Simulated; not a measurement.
Take AlSb in the zinc blende structure (space group F-43m, No. 216; a = 6.1572 Å) as the base.

One thing is altered: every lattice vector is stretched by 2.32 %, atoms relaxed at fixed cell.

Levels (PAW, earlier PAW set): PBEsol (420 eV, no SOC); r2SCAN (500 eV, spin-orbit coupling left out).

The geometry is relaxed with PBEsol.

| Item | Result |
|---|---|
| PBEsol gap character | direct at Γ |
| PBEsol band gap | 0.96 eV |
| PBEsol pressure | -31.7 kbar |

With r2SCAN at the same geometry, the gap character changes from direct at Γ to indirect, Γ → L; the band gap grows by 0.55 eV (0.96 eV → 1.51 eV); the pressure rises by 2.93 kbar to -28.7 kbar.

Single points use the geometry relaxed with PBEsol. Their cutoffs differ, which shifts pressures a little. With Sb present, leaving out spin-orbit coupling can change the band edges. The cells carry an imposed strain or load. Whether these cells are dynamically stable was not tested.
